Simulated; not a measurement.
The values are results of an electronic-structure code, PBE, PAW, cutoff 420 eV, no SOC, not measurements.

One of the cells below gave these results:

| Property | Result |
|---|---|
| Pressure | 2.4 GPa |
| Band gap | zero |

Cell A:

```xyz
2
Lattice="0.0000 2.1665 2.1466 2.1665 0.0000 2.1466 2.1665 2.1665 0.0000" Properties=species:S:1:pos:R:3 pbc="T T T"
C      0.0000     0.0000     0.0000
Ti     2.1665     2.1665     2.1466
```

Cell B:

```xyz
2
Lattice="0.0000 2.1953 2.1953 2.1953 0.0000 2.1953 2.1953 2.1953 0.0000" Properties=species:S:1:pos:R:3 pbc="T T T"
C      0.0000     0.0000     0.0000
Ti     2.1953     2.1953     2.1953
```

Cell C:

```xyz
2
Lattice="0.0000 2.0417 2.0417 2.0417 0.0000 2.0417 2.0417 2.0417 0.0000" Properties=species:S:1:pos:R:3 pbc="T T T"
C      0.0000     0.0000     0.0000
Ti     2.0417     2.0417     2.0417
```

Q: Which cell is it?

A: Cell A, rock-salt TiC slightly compressed along z, which lowers its space group from Fm-3m to I4/mmm (No. 139). The others: cell B has pressure -9.2 GPa and band gap zero; cell C has pressure 63.5 GPa and band gap zero.

Relaxations keep the symmetry of their start, so a distortion to a lower symmetry or another phase is not found. Run without spin polarisation: TiC.
